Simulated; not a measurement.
The slab is C(100) 2x1 dimer surface, 2 rows of 3 dimers, 6 layers, bottom layer H-capped and fixed; cell 10.1 x 7.5 Å; about 4 Å thick over the host's atoms, 24 atoms held. Computed with PBE-D3(BJ) (plane waves to 420 eV, PAW). k mesh 1 x 2 x 1. The slab states were run without spin polarisation. No spin-orbit coupling. No Hubbard U. Results hold for this slab, coverage and mesh. No zero-point or entropy terms are included. Each state was relaxed from one prepared geometry.

One WF6 a cell is brought to C(100)-2x1. Relaxed result near the molecule:

```
atom   x (Å)  y (Å)   z (Å)
-----  -----  -----  ------
C(15)  2.578  3.144   6.275
C(29)  2.577  5.659   6.274
C(56)  6.225  3.144   6.273
C(70)  6.226  5.659   6.274
W(a0)  4.590  4.013   9.908
F(a1)  4.427  2.685   8.610
F(a2)  4.746  5.347  11.186
F(a3)  6.426  4.041   9.628
F(a4)  2.748  3.990  10.145
F(a5)  4.793  2.712  11.213
F(a6)  4.394  5.308   8.582
```

Question: What is the adsorption energy against the free WF6 and the slab before, and how much of it is dispersion?

Answer: -0.34 eV (negative: bound); the D3 term gives -0.34 eV of it. Its closest contacts to the rest of the cell: F(a6)...C(29) 2.96 Å, F(a6)...C(70) 2.97 Å, F(a1)...C(56) 2.98 Å.
